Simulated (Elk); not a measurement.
Several settings converged on Ag (Fm-3m, 1 atom in the cell)

```
CELL_PARAMETERS angstrom
      0.00000     2.05523     2.05523
      2.05523     0.00000     2.05523
      2.05523     2.05523     0.00000
ATOMIC_POSITIONS crystal
  Ag 0.00000 0.00000 0.00000
```

Base method: PBE, all-electron FP-LAPW, Elk's shipped species files, APW+lo basis with extra local orbitals (Elk).

Base settings: xctype = 20; rgkmax = 8; swidth = 0.00367493 Ha; ngridk = 10 10 10; gmaxvr = 16 1/bohr; nxlo = 2; lorbcnd = true; rmtscf = 0.99; lmaxi = 3; maxscl = 100.

**The density cutoff**

The second cell is the first with its lattice scaled by 0.98.

The mesh stays at the base's, so the ladder's end is converged at best in this setting alone.

Only quantities that move along the ladder and can be compared are tabulated.

```tsv
gmaxvr	free energy less the last step's (meV/atom)	energy of the compressed cell less the first (meV/atom)
6.2 1/bohr	-4.98	47.75
6.9 1/bohr	-5.44	48.40
7.6 1/bohr	-3.91	46.89
8.8 1/bohr	-2.27	46.07
9.8 1/bohr	-2.33	46.06
10.8 1/bohr	-1.51	45.60
12.4 1/bohr	-0.86	45.22
16 1/bohr	0.00	44.77
```

State of the energy of the compressed cell less the first at the end of the ladder: still drifting one way, by 0.83 meV/atom over the last two steps, so the last step is no safe reference.

State of the free energy at the end of the ladder: still drifting one way, by 1.5 meV/atom over the last two steps, so the last step is no safe reference.

Two neighbours can agree and both be off: 6.2 1/bohr and 6.9 1/bohr differ by 0.46 meV/atom in the free energy, yet lie 4.98 and 5.44 meV/atom from the last step.

**The setting lmaxapw**

The mesh stays at the base's, so the ladder's end is converged at best in this setting alone.

Only quantities that move along the ladder and can be compared are tabulated.

| lmaxapw | free energy less the last step's (meV/atom) |
|---|---|
| 6 | -64.52 |
| 7 | -29.21 |
| 9 | -2.86 |
| 10 | -0.50 |
| 12 | 0.01 |
| 14 | 0.00 |

Coarsest lmaxapw that holds the free energy within 5 meV/atom of the last step, with all finer ones: 9; the step before is off by 29 meV/atom.

On the base run: the starting cell has typed, rounded lattice constants, without a prior relaxation at this level. Its lattice was rescaled by up to half a per cent. Values depend on the basis (sphere radii, cutoffs, local orbitals), which need not be converged.

Left out of this page: 2 runs of the series outside the window shown, repeating another row's setting, or not comparable.
